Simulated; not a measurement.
Start from MgS in the rock salt structure (space group Fm-3m, No. 225; a = 5.230 Å). Axes: x, y, z lie along the cube axes.

The values are results of PBE, no spin-orbit coupling, not measurements.

Free-standing slabs (2 atom(s) a layer) normal to the z axis with 15 Å of vacuum; in-plane cell held at bulk.

One change was made to it. Results:

```csv
quantity,base,after
gap character,–,"indirect, Γ → M"
band gap,2.76 eV,2.78 eV
```

Question: Which change produced these results?
(A) 1 layer
(B) 4 layers
(C) 5 layers
(D) 6 layers
(E) 2 layers

Answer: D, 6 layers. For comparison, the band gap in the other runs: 5 layers gives 2.72 eV; 1 layer gives 2.12 eV; 2 layers gives 3.20 eV; 4 layers gives 2.91 eV.

No phonon test of stability was made. k-point labels follow each cell's own Brillouin zone.
